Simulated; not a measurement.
Consider a 16-atom supercell of ZnSe in the zinc blende structure (space group F-43m, No. 216; a = 5.6335 Å) at its relaxed geometry.

Method: PBEsol/PAW, no SOC.

Base values:

| Property | Value |
|---|---|
| Mean distance from the defect site to its nearest host atoms | 2.44 Å |
| Pressure | 0.0 GPa |

One thing is altered: one Se atom is replaced by Zn, atoms relaxed at fixed cell, starting from a slightly rattled geometry.

Tabulated Pauling electronegativity and covalent radius: Se 2.55, 1.20 Å; Zn 1.65, 1.22 Å.

Problem. How does this affect the largest displacement of a host atom from its site in the perfect cell?

Solution. The largest displacement of a host atom from its site in the perfect cell is 0.04 Å.

Problem. What happens to the mean distance from the defect site to its nearest host atoms?

Solution. The mean distance from the defect site to its nearest host atoms increases by 0.04 Å to 2.48 Å.

Problem. How does this affect the pressure?

Solution. The pressure goes from zero to 0.5 GPa.

Other magnetic orders, which the real material may have, were not ruled out. The cell is small, so the values are those of an ordered compound at a high defect concentration; dilute-limit values will differ. The mesh was chosen for an insulator and is coarse for the gapless case. Starting moments died away, wholly or in part, for Zn on a Se site (antisite); another magnetic solution may exist. The defect cell is spin-polarised and ends with 0.0 μB.
